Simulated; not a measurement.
Consider KNbO$_{3}$ (space group P4mm, No. 99; a = 3.9927 Å, c = 4.2227 Å).

Method: PBE/PAW, without spin-orbit coupling.

Base values:

| Quantity | Value |
|---|---|
| Lattice parameter a | 399.3 pm |

It is then changed as follows: a hydrostatic pressure of 1.8 GPa.

**Question.** Estimate the effect on the lattice parameter a.

**Answer.** The lattice parameter a shrinks by 0.44 pm (399.3 pm → 398.8 pm).

Load acts through the strain it causes; cell and atoms are relaxed under it. Stability against distortions was not tested. This is not the structure that KNbO3 has at room temperature and ambient pressure.
